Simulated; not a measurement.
# Effect of ↑↓ start, q = (1/2, 1/2, 1/2), 2 atoms on Cr

Base system: Cr in the bcc (W type) structure (space group Im-3m, No. 229; a = 2.814 Å; non-magnetic).

It is then changed as follows: the moments start antiparallel in the pattern ↑↓ in a 2-atom cell (cell doubled with q = (1/2, 1/2, 1/2) in the reciprocal basis of the base), and the cell is relaxed again.

The values are results of Kohn–Sham DFT with the PBEsol functional, run with PAW and 420 eV plane waves, scalar-relativistic without spin-orbit coupling, earlier PAW set, not measurements. Settings: 23×23×23 k-points, 0.05 eV Fermi–Dirac smearing.

- Lattice parameter a = 5.319 bohr (base 5.318 bohr)
- Space group (of the atoms, moments ignored) = Im-3m (No. 229) (base Im-3m (No. 229))
- Energy relative to the base (σ→0) = 0.00 eV/atom
- Band gap = zero (base zero)

Final structure:

```
Cr
1.0
   -1.40743     1.40743     1.40743
    1.40743    -1.40743     1.40743
    1.40743     1.40743    -1.40743
Cr
1
Direct
  0.00000   0.00000   0.00000
```

Whether these cells are dynamically stable was not tested. Starting moments died away, wholly or in part, for ↑↓ start, q = (1/2, 1/2, 1/2), 2 atoms and the base; another magnetic solution may exist. All final runs are without spin polarisation, so both describe the same non-magnetic state, and the small difference in a is numerical noise, not an effect of magnetic order. Real Cr is antiferromagnetic at low temperature and ambient pressure, an order that this cell doesn't hold.
